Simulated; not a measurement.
YPt₃ (Pm-3m), PBEsol, DFPT electron-phonon coupling, linearised Boltzmann equation: phonon-limited resistivity 13.4 μΩ·cm at 300 K, 17.7 μΩ·cm at 400 K, Drude plasma energy 5.06 eV.

Question: What temperature coefficient of resistance follows, and how does it compare with 1/T?

Answer: (ρ₄₀₀ − ρ₃₀₀)/(100 K × ρ₃₀₀) = 3.21×10⁻³ K⁻¹, against 1/T = 3.33×10⁻³ K⁻¹ for a resistivity proportional to T. The small gap between them isn't resolved: halving the electron mesh moves the resistivity by about 4 % at 300 K and 5 % at 400 K. Impurities would add a constant and lower it.

Question: What is the classical skin depth at 100 GHz and 300 K (nonmagnetic, μ₀ = 1.257×10⁻⁶ H/m)?

Answer: δ = √(ρ/(π f μ₀)) = 583 nm.

Question: Estimate the electronic thermal conductivity at 300 K by the Wiedemann-Franz law (L₀ = 2.44×10⁻⁸ W·Ω/K²).

Answer: L₀T/ρ = 2.44×10⁻⁸ × 300/(13.4×10⁻⁸) = 54.6 W/(m·K). Inelastic scattering puts the true Lorenz number somewhat under L₀ near and below the Debye temperature.

A metal at this level (no band gap). Only scattering by harmonic phonons is included (no impurities, grain boundaries, electron-electron scattering or thermal expansion). Spin-orbit coupling is left out, which matters with elements this heavy. Halving the electron mesh (20x20x20) moves the resistivity by up to 4 % at 300 K. Smearing 0.20 eV; phonons on a 4x4x4 q mesh, which this run doesn't test.

Formula and space group known from diffraction (Crystallography Open Database), not checked to be the room-temperature form: YPt3 (Pm-3m).
